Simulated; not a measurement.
The parent structure is PbTe in the rock salt structure (space group Fm-3m, No. 225; a = 6.442 Å).

Levels (PAW): PBEsol (420 eV, no spin-orbit coupling); r2SCAN (500 eV, without spin-orbit coupling); HSE06 (420 eV, no spin-orbit coupling).

At the geometry relaxed with PBEsol, these levels gave the following band gaps, in shuffled order: (a) 1.00 eV, (b) 0.65 eV, (c) 1.09 eV.

Match each gap to its level.

(a) r2SCAN; (b) PBEsol; (c) HSE06.

Single points use the geometry relaxed with PBEsol. The hybrid gap comes from the SCF mesh plus the semilocal run's edge points and a few special points and is an upper bound. Spin-orbit coupling, missing from the scalar runs, can matter with Pb and Te. No phonon test of stability was made.
